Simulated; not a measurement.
Results of r²SCAN (plane waves, PAW) for Ti2SnC (P6₃/mmc, No. 194; structure not from a measured cell).

Run with plane-wave cutoff 600 eV, 24×24×4 k mesh (along the axes of the cell as run), Fermi–Dirac smearing of 0.049 eV, no spin polarisation, scalar-relativistic PAW data made under PBE.

Computed at the level's own relaxed cell.

```xyz
8
Lattice="3.1652 0.0000 0.0000 -1.5826 2.7412 0.0000 0.0000 0.0000 13.7241" Properties=species:S:1:pos:R:3 pbc="T T T"
Ti     0.0000     1.8275     1.1118
Ti     1.5826     0.9137    12.6123
Ti     1.5826     0.9137     7.9738
Ti     0.0000     1.8275     5.7502
Sn     0.0000     1.8275    10.2931
Sn     1.5826     0.9137     3.4310
C      0.0000     0.0000     0.0000
C      0.0000     0.0000     6.8620
```

Q: Give the elastic tensor (Voigt notation, GPa, ions relaxed, in the Cartesian axes of the cell as printed).

A: 
```
  283.7    83.4    73.7     0.0     0.0     0.0
   83.4   283.7    73.7     0.0     0.0     0.0
   73.7    73.7   286.3     0.0     0.0     0.0
    0.0     0.0     0.0   103.5     0.0     0.0
    0.0     0.0     0.0     0.0   103.5     0.0
    0.0     0.0     0.0     0.0     0.0   100.2
```

Note: the relaxation could not lower the start's symmetry, so the cell can be a saddle point above a distorted one.

Static lattice: no zero-point or thermal effects.
